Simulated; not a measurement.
Convergence study of the k-point mesh at a smearing width of 0.3 eV for Ge (Imma, 2 atoms in the cell)

```xyz
2
Lattice="-2.5668 2.5668 1.3932 2.5668 -2.5668 1.3932 2.5668 2.5668 -1.3932" Properties=species:S:1:pos:R:3 pbc="T T T"
Ge     2.5668     0.0000     0.7466
Ge     0.0000     0.0000     1.3932
```

Level of theory: PBE (plane waves, PAW).

Base settings: basis.ecutwfc = 420 eV; kpoints.mp_grid.grid = 13 13 13; hamiltonian.xc = pbe; hamiltonian.pseudopotentials = {kind: paw} (the program's default PAW files); scf.occupations.method = fermi_dirac; scf.occupations.width = 0.1 eV.

In this ladder: scf.occupations.width = 0.3 eV.

Only quantities that move along the ladder and can be compared are tabulated.

The count of work is k-points × plane waves × bands × iterations; it is no time. 

The starting cell comes from a database of computed structures (which also holds hypothetical and non-ambient phases and stackings), without a prior relaxation at this level. Its lattice was rescaled by up to half a per cent. One atom was moved a little off its site on purpose. In the base run, with a pressure of about 4 GPa the cell is away from its equilibrium volume at this level. The program's pressure includes its estimate of the finite-basis (Pulay) stress.

| kpoints.mp_grid.grid | free energy less the last step's (meV/atom) | pressure (GPa) | count of work / last |
|---|---|---|---|
| 5 5 5 | -3.82 | 5.03 | 0.0060 |
| 6 6 6 | -0.15 | 4.49 | 0.010 |
| 7 7 7 | -13.77 | 4.14 | 0.014 |
| 8 8 8 | 1.82 | 4.49 | 0.021 |
| 10 10 10 | 1.03 | 4.47 | 0.038 |
| 12 12 12 | -0.55 | 4.42 | 0.062 |
| 15 15 15 | 0.42 | 4.45 | 0.11 |
| 18 18 18 | 0.00 | 4.44 | 0.19 |
| 26 26 26 | 0.00 | 4.44 | 0.55 |
| 32 32 32 | 0.00 | 4.44 | 1.0 |

Coarsest kpoints.mp_grid.grid that holds the free energy within 2 meV/atom of the last step, with all finer ones: 8 8 8, at 0.021 of the last step's count of work; the step before is off by 14 meV/atom.

Coarsest kpoints.mp_grid.grid that holds the pressure within 0.5 GPa of the last step, with all finer ones: 6 6 6, at 0.010 of the last step's count of work; the step before is off by 0.59 GPa.

Keys are those of the program.
